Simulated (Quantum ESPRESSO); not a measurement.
**Quantum ESPRESSO run on Li2O (Fm-3m, 3 atoms in the cell): self-consistent single point**

Computed with PBE, PseudoDojo standard norm-conserving (PBE) pseudopotentials (plane waves; Quantum ESPRESSO).

This input was run:

```fortran
&control
    calculation = 'scf'
    outdir = './work'
    pseudo_dir = './'
    verbosity = 'high'
    tprnfor = .true.
    tstress = .true.
/
&system
    ibrav = 0
    nat = 3
    ntyp = 2
    ecutwfc = 85
    occupations = 'smearing'
    smearing = 'fermi-dirac'
    degauss = 0.00147
/
&electrons
    conv_thr = 1e-10
/
ATOMIC_SPECIES
Li     6.9400  Li.upf
O     15.9990  O.upf
ATOMIC_POSITIONS crystal
Li    0.7500000000    0.7500000000    0.7500000000
Li    0.2500000000    0.2500000000    0.2500000000
O     0.0000000000    0.0000000000    0.0000000000
K_POINTS automatic
6 6 6  0 0 0
CELL_PARAMETERS bohr
   0.0000000000     4.3100552197     4.3100552197
   4.3100552197     0.0000000000     4.3100552197
   4.3100552197     4.3100552197     0.0000000000
```

Output, abridged:

```
     Message from routine setup:
     using ibrav=0 with symmetry is DISCOURAGED, use correct ibrav instead
     G-vector sticks info
     --------------------
     sticks:   dense  smooth     PW     G-vecs:    dense   smooth      PW
     Sum         859     859    253                16865    16865    2741

     bravais-lattice index     =            0
     lattice parameter (alat)  =       6.0953  a.u.
     unit-cell volume          =     160.1321 (a.u.)^3
     number of atoms/cell      =            3
     number of atomic types    =            2
     number of electrons       =        12.00
     number of Kohn-Sham states=           10
     kinetic-energy cutoff     =      85.0000  Ry
     charge density cutoff     =     340.0000  Ry
     scf convergence threshold =      1.0E-10
     mixing beta               =       0.7000
     number of iterations used =            8  plain     mixing
     Exchange-correlation= PBE
                           (   1   4   3   4   0   0   0)

     crystal axes: (cart. coord. in units of alat)
               a(1) = (   0.000000   0.707107   0.707107 )
               a(2) = (   0.707107   0.000000   0.707107 )
               a(3) = (   0.707107   0.707107   0.000000 )

     reciprocal axes: (cart. coord. in units 2 pi/alat)
               b(1) = ( -0.707107  0.707107  0.707107 )
               b(2) = (  0.707107 -0.707107  0.707107 )
               b(3) = (  0.707107  0.707107 -0.707107 )

     ./Li.upf
     Pseudo is Norm-conserving, Zval =  3.0
     Using radial grid of 1944 points,  4 beta functions with:

     ./O.upf
     Pseudo is Norm-conserving + core correction, Zval =  6.0
     Using radial grid of  936 points,  5 beta functions with:

     atomic species   valence    mass     pseudopotential
     Li                3.00     6.94000     Li( 1.00)
     O                 6.00    15.99900     O ( 1.00)

     48 Sym. Ops., with inversion, found

   Cartesian axes

     site n.     atom                  positions (alat units)
         1        Li     tau(   1) = (   1.0606602   1.0606602   1.0606602  )
         2        Li     tau(   2) = (   0.3535534   0.3535534   0.3535534  )
         3        O      tau(   3) = (   0.0000000   0.0000000   0.0000000  )

   Crystallographic axes

     site n.     atom                  positions (cryst. coord.)
         1        Li     tau(   1) = (  0.7500000  0.7500000  0.7500000  )
         2        Li     tau(   2) = (  0.2500000  0.2500000  0.2500000  )
         3        O      tau(   3) = (  0.0000000  0.0000000  0.0000000  )

     number of k points=    16  Fermi-Dirac smearing, width (Ry)=  0.0015
                       cart. coord. in units 2pi/alat
        k(    1) = (   0.0000000   0.0000000   0.0000000), wk =   0.0092593
        k(    2) = (   0.1178511   0.1178511  -0.1178511), wk =   0.0740741
        k(    3) = (   0.2357023   0.2357023  -0.2357023), wk =   0.0740741
   [... 13 lines left out ...]

     Dense  grid:    16865 G-vectors     FFT dimensions: (  36,  36,  36)

     Initial potential from superposition of free atoms

     starting charge      11.9909, renormalised to      12.0000

     Self-consistent Calculation

     iteration #  1     ecut=    85.00 Ry     beta= 0.70
     Davidson diagonalization with overlap

---- Real-time Memory Report at c_bands before calling an iterative solver
            51 MiB given to the printing process from OS
            19 MiB allocation reported by mallinfo(arena+hblkhd)
------------------
     ethr =  1.00E-02,  avg # of iterations =  4.8

     total energy              =     -61.93940244 Ry
     estimated scf accuracy    <       0.44722990 Ry

     iteration #  2     ecut=    85.00 Ry     beta= 0.70
     Davidson diagonalization with overlap

---- Real-time Memory Report at c_bands before calling an iterative solver
            59 MiB given to the printing process from OS
            26 MiB allocation reported by mallinfo(arena+hblkhd)
------------------
     ethr =  3.73E-03,  avg # of iterations =  2.0

     total energy              =     -62.02775931 Ry
     estimated scf accuracy    <       0.57306702 Ry

     iteration #  3     ecut=    85.00 Ry     beta= 0.70
     Davidson diagonalization with overlap

---- Real-time Memory Report at c_bands before calling an iterative solver
            61 MiB given to the printing process from OS
            27 MiB allocation reported by mallinfo(arena+hblkhd)
------------------
     ethr =  3.73E-03,  avg # of iterations =  2.0

     total energy              =     -62.13758185 Ry
     estimated scf accuracy    <       0.00328993 Ry

   [... 5 blocks of this kind left out ...]

     iteration #  9     ecut=    85.00 Ry     beta= 0.70
     Davidson diagonalization with overlap

---- Real-time Memory Report at c_bands before calling an iterative solver
            64 MiB given to the printing process from OS
            30 MiB allocation reported by mallinfo(arena+hblkhd)
------------------
     ethr =  5.94E-11,  avg # of iterations =  1.1

     total energy              =     -62.13827598 Ry
     estimated scf accuracy    <          8.4E-10 Ry

     iteration # 10     ecut=    85.00 Ry     beta= 0.70
     Davidson diagonalization with overlap

---- Real-time Memory Report at c_bands before calling an iterative solver
            64 MiB given to the printing process from OS
            30 MiB allocation reported by mallinfo(arena+hblkhd)
------------------
     ethr =  6.99E-12,  avg # of iterations =  2.0

     End of self-consistent calculation

          k = 0.0000 0.0000 0.0000 (  2085 PWs)   bands (ev):

   -39.8144 -39.4431 -12.3887   3.0602   3.0602   3.0602   8.6257  15.2454
    15.2454  15.2454

     occupation numbers
     1.0000   1.0000   1.0000   1.0000   1.0000   1.0000   0.0000   0.0000
     0.0000   0.0000

          k = 0.1179 0.1179-0.1179 (  2112 PWs)   bands (ev):

   -39.7856 -39.4644 -12.3373   2.2033   2.9338   2.9338   9.3213  15.2725
    15.5933  15.5933

     occupation numbers
     1.0000   1.0000   1.0000   1.0000   1.0000   1.0000   0.0000   0.0000
     0.0000   0.0000

   [... 14 blocks of this kind left out ...]

     the Fermi energy is     3.8550 ev

!    total energy              =     -62.13827598 Ry
     estimated scf accuracy    <          3.4E-11 Ry
     smearing contrib. (-TS)   =       0.00000000 Ry
     internal energy E=F+TS    =     -62.13827598 Ry

     The total energy is F=E-TS. E is the sum of the following terms:
     one-electron contribution =     -23.86303527 Ry
     hartree contribution      =      14.80186006 Ry
     xc contribution           =     -15.38186055 Ry
     ewald contribution        =     -37.69524022 Ry

     convergence has been achieved in  10 iterations

     Forces acting on atoms (cartesian axes, Ry/au):

     atom    1 type  1   force =    -0.00000000    0.00000000   -0.00000000
   [... zero for the other atoms too ...]

     Total force =     0.000000     Total SCF correction =     0.000000

          total   stress  (Ry/bohr**3)                   (kbar)     P=       34.04
   0.00023143  -0.00000000  -0.00000000           34.04       -0.00       -0.00
  -0.00000000   0.00023143  -0.00000000           -0.00       34.04       -0.00
  -0.00000000  -0.00000000   0.00023143           -0.00       -0.00       34.04

   JOB DONE.
```

The run converged in 10 iterations.

The starting cell comes from a database of computed structures (which also holds hypothetical and non-ambient phases and stackings), without a prior relaxation at this level. Its lattice was rescaled by a random factor within 2.5 % of one. With a pressure of about 3 GPa the cell is away from its equilibrium volume at this level.
